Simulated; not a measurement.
GaP under load (space group R3m): band-edge transport data

```yaml
crystal:
  lattice:
    - [-0.08377, 2.72351, 2.72351]
    - [2.72351, -0.08377, 2.72351]
    - [2.72351, 2.72351, -0.08377]
  atoms:
    - { symbol: Ga, position: [0.99800, 0.99800, 0.99800] }
    - { symbol: P, position: [0.25200, 0.25200, 0.25200] }
```

These are HSE06, rigid bands (plane waves, PAW, scalar-relativistic) values and carry that method's errors. Condition of this run: biaxial stress in (111) of -5.6 GPa (compression positive) (the target of the relaxation). Cell: cell and atoms relaxed with PBEsol, then loaded as said.

- band gap: 1.71 eV
- electron conductivity mass (300 K, dilute): 0.200 mₑ
- hole conductivity mass (300 K, dilute): 0.31 mₑ
- effective density of states N_c (300 K): 4.4e18 cm⁻³
- effective density of states N_v (300 K): 7.4e18 cm⁻³
- density-of-states mass, electrons: 0.31 mₑ
- density-of-states mass, holes: 0.44 mₑ
- Seebeck coefficient, n-type 1e19 cm⁻³, 300 K: -159 μV/K
- best n-type power factor at 300 K for τ = 10 fs (along the Cartesian x axis, which is not a principal axis of this strained cell; densities from 1e16 to 1e21 cm⁻³ tried, whether or not they can be reached): 15.7 μW/(cm·K²) at 3e20 cm⁻³
- Seebeck coefficient, p-type 1e19 cm⁻³, 300 K: 213 μV/K

Rigid bands; masses and Seebeck coefficients take one relaxation time τ for all states and one kind of carrier; polarons and phonon drag are left out. Spin-orbit coupling is left out; where it splits the top of the valence band, N_v and the p-type Seebeck coefficient come out somewhat high without it. Geometry: cell and atoms relaxed with PBEsol.
